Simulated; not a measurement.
## SnSe2, response to strain

The reference is SnSe2 in the CdI2 type structure (space group P-3m1, No. 164; a = 3.794 Å, c = 5.744 Å; layered, stacked along the Cartesian z axis). Axes: x lies along a and z along c of the hexagonal cell.

Strains are applied to the cell and any free atomic positions relax.

Computed with PBEsol-D3(BJ), scalar-relativistic without spin-orbit coupling.

Notes on the quantities. energy relative to the base: free energy F.

```tsv
change	energy relative to the base	shortest interatomic distance	band gap
base	0 meV/atom	2.704 Å	zero
uniaxial strain ε_zz = −3.00 %	+3.1 meV/atom	2.701 Å	zero
uniaxial strain ε_zz = −2.50 %	+2.1 meV/atom	2.701 Å	zero
uniaxial strain ε_zz = −2.00 %	+1.4 meV/atom	2.702 Å	zero
uniaxial strain ε_zz = −1.00 %	+0.3 meV/atom	2.703 Å	zero
uniaxial strain ε_zz = −0.50 %	+0.1 meV/atom	2.703 Å	zero
uniaxial strain ε_zz = +0.50 %	+0.1 meV/atom	2.705 Å	0.06 eV
uniaxial strain ε_zz = +1.00 %	+0.3 meV/atom	2.705 Å	0.09 eV
uniaxial strain ε_zz = +1.50 %	+0.7 meV/atom	2.705 Å	0.13 eV
uniaxial strain ε_zz = +2.00 %	+1.2 meV/atom	2.706 Å	0.16 eV
```

The mesh was chosen for an insulator and is coarse for the gapless case. No phonon test of stability was made. The final runs are not spin-polarised. Gaps under 0.05 eV, about the width of the smearing, are given as zero. The zero or small gap of SnSe2 can change with the level of theory.
